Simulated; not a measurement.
**HgF (I4/mmm, No. 139; cell taken from a computed entry)**

Method: HSE06 (PAW).

Settings: plane-wave cutoff 460 eV, 10×10×10 k mesh, Fermi–Dirac smearing 0.01 eV, scalar-relativistic PAW data made under PBE.

Cell (relaxed with PBEsol):

```yaml
crystal:
  lattice:
    - [-1.84003, 1.84003, 5.43940]
    - [1.84003, -1.84003, 5.43940]
    - [1.84003, 1.84003, -5.43940]
  atoms:
    - { symbol: Hg, position: [0.88387, 0.88387, 0.00000] }
    - { symbol: Hg, position: [0.11613, 0.11613, 0.00000] }
    - { symbol: F, position: [0.68799, 0.68799, 0.00000] }
    - { symbol: F, position: [0.31201, 0.31201, 0.00000] }
```

For HgF (I4/mmm, No. 139; cell taken from a computed entry), the band gap is 2.40 eV, the smallest direct gap on the k points sampled comes out as 3.75 eV and the direct gap at Γ is 8.07 eV.

Note: cell and atoms aren't relaxed at this level (largest force component 0.03 eV/Å, pressure 2.3 GPa).

Spin–orbit coupling is not included.

Computed values are for the static lattice.
